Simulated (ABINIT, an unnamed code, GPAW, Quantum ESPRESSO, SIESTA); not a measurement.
# Code comparison for LiMnN2 (I-42d, 8 atoms in the cell)

Self-consistent single point, at a second geometry (lattice scaled by 0.98). First geometry:

```
LiMnN2
1.0
   -2.28069     2.28069     4.19606
    2.28069    -2.28069     4.19606
    2.28069     2.28069    -4.19606
Li Mn N
2 2 4
Direct
  0.25000   0.75000   0.50000
  0.50000   0.50000   0.00000
  0.75000   0.25000   0.50000
  0.00000   0.00000   0.00000
  0.37500   0.94348   0.06848
  0.05652   0.12500   0.43152
  0.87500   0.30652   0.93152
  0.69348   0.62500   0.56848
```
Moments meant for the start (each program seeds them in its own way; μB, in the order of the atoms Li Li Mn Mn N N N N): 0.0 0.0 4.0 4.0 0.0 0.0 0.0 0.0.

Shared settings, as the unnamed code writes them: kpoints.mp_grid.grid = 5 5 5; scf.occupations.method = gaussian; scf.occupations.width = 0.2 eV. Potentials and cutoffs stand in the table.

```
code                                                                                                                                      model  ΔF from the first geometry (meV/atom)  pressure (GPa)  largest force (eV/Å)  size of the net moment (μB/atom)       cutoff
----------------  -----------------------------------------------------------------------------------------------------------------------------  -------------------------------------  --------------  --------------------  --------------------------------  -----------
GPAW                                                                                      PBEsol, GPAW PAW datasets PBEsol (made by gpaw-setup)                                   -3.8               –                 0.294                              0.10       900 eV
SIESTA            GGA PBEsol, numerical atomic orbitals DZP, PseudoDojo PBEsol standard norm-conserving potentials (rewritten from UPF to PSML)                                    9.6            7.85                 0.708                              0.10  grid 350 Ry
ABINIT                                                           PBEsol, norm-conserving pseudopotentials (PseudoDojo nc-sr-04 PBEsol standard)                                   -3.7            4.32                 0.359                              0.12        48 Ha
Quantum ESPRESSO                                                          PBEsol, PseudoDojo standard norm-conserving (PBESOL) pseudopotentials                                   -3.7            4.33                 0.359                              0.12       100 Ry
unnamed                                                                                                         PBEsol, PAW files made with PBE                                   -5.2            3.58                 0.326                              0.10      default
```

A dash marks a value that a program does not give, or that is left out as unsure.

In all five programs the net moment shrank to a small part of its start, a low-spin state that need not be the lowest. Only parallel (ferromagnetic) starting moments on Mn were tried, no antiferromagnetic order. The unnamed code warned that a starting moment was not kept.

The spread over the programs that give each value: ΔF from the first geometry within 14.8 meV/atom; pressure within 4.27 GPa; largest force within 0.414 eV/Å; size of the net moment within 0.02 μB/atom.

SIESTA uses small atom-centred bases, whose incompleteness enters pressures, forces and empty levels differently from a plane-wave cutoff. The unnamed code's pressure is given at a fixed set of plane waves, as the other plane-wave codes print theirs; with its correction for the finite basis it is 3.97 GPa (the shift of 0.39 GPa shows how far the cutoff is from converged). The pressure of GPAW is left out: its cutoff lies under the one at which its stress was checked. In the pressure, SIESTA (by 3.52) lies more than 1 GPa from the median of the plane-wave programs. In the largest force, SIESTA (0.708 eV/Å) lies far above the plane-wave programs (0.294 to 0.359 eV/Å).

The starting cell comes from a database of computed structures (which also holds hypothetical and non-ambient phases and stackings), without a prior relaxation at this level. For this run, on top of that: lattice scaled by 0.98.

Keys are those of the unnamed code.
